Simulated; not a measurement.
Start of a relaxation of (BP)4/(GaN)5 zinc blende (111) superlattice on BP (GaN held in this type, which need not be the stable form):

```yaml
crystal:
  lattice:
    - [3.21621, 0.00000, 0.00000]
    - [-1.60811, 2.78532, 0.00000]
    - [0.00000, 0.00000, 23.63433]
  atoms:
    - { symbol: B, position: [0.00000, 0.00000, 0.00000] }
    - { symbol: P, position: [0.00000, 0.00000, 0.08333] }
    - { symbol: B, position: [0.33333, 0.66667, 0.11111] }
    - { symbol: P, position: [0.33333, 0.66667, 0.19444] }
    - { symbol: B, position: [0.66667, 0.33333, 0.22222] }
    - { symbol: P, position: [0.66667, 0.33333, 0.30556] }
    - { symbol: B, position: [0.00000, 0.00000, 0.33333] }
    - { symbol: P, position: [0.00000, 0.00000, 0.41667] }
    - { symbol: Ga, position: [0.33333, 0.66667, 0.44444] }
    - { symbol: N, position: [0.33333, 0.66667, 0.52778] }
    - { symbol: Ga, position: [0.66667, 0.33333, 0.55556] }
    - { symbol: N, position: [0.66667, 0.33333, 0.63889] }
    - { symbol: Ga, position: [0.00000, 0.00000, 0.66667] }
    - { symbol: N, position: [0.00000, 0.00000, 0.75000] }
    - { symbol: Ga, position: [0.33333, 0.66667, 0.77778] }
    - { symbol: N, position: [0.33333, 0.66667, 0.86111] }
    - { symbol: Ga, position: [0.66667, 0.33333, 0.88889] }
    - { symbol: N, position: [0.66667, 0.33333, 0.97222] }
```

These are PBE (plane waves to 420 eV, PAW) values and carry that method's errors. Spin–orbit coupling is left out. Its k-point mesh 9×9×1, Fermi–Dirac width 0.01 eV.

Held fixed: cell quantities a, b, angles; free forces relaxed under 0.02 eV/Å.

### Question
What does it relax into, and how much energy is released?

### Answer
The energy falls by 2.170 eV, and the end has space group P3m1, which the start had and the run cannot lower.

```yaml
crystal:
  lattice:
    - [3.21621, 0.00000, 0.00000]
    - [-1.60811, 2.78532, 0.00000]
    - [0.00000, 0.00000, 23.97791]
  atoms:
    - { symbol: B, position: [0.00000, 0.00000, 0.99535] }
    - { symbol: P, position: [0.00000, 0.00000, 0.07662] }
    - { symbol: B, position: [0.33333, 0.66667, 0.10361] }
    - { symbol: P, position: [0.33333, 0.66667, 0.18583] }
    - { symbol: B, position: [0.66667, 0.33333, 0.21321] }
    - { symbol: P, position: [0.66667, 0.33333, 0.29546] }
    - { symbol: B, position: [0.00000, 0.00000, 0.32261] }
    - { symbol: P, position: [0.00000, 0.00000, 0.40449] }
    - { symbol: Ga, position: [0.33333, 0.66667, 0.45567] }
    - { symbol: N, position: [0.33333, 0.66667, 0.53624] }
    - { symbol: Ga, position: [0.66667, 0.33333, 0.56474] }
    - { symbol: N, position: [0.66667, 0.33333, 0.64629] }
    - { symbol: Ga, position: [0.00000, 0.00000, 0.67437] }
    - { symbol: N, position: [0.00000, 0.00000, 0.75625] }
    - { symbol: Ga, position: [0.33333, 0.66667, 0.78391] }
    - { symbol: N, position: [0.33333, 0.66667, 0.86602] }
    - { symbol: Ga, position: [0.66667, 0.33333, 0.89328] }
    - { symbol: N, position: [0.66667, 0.33333, 0.97606] }
```
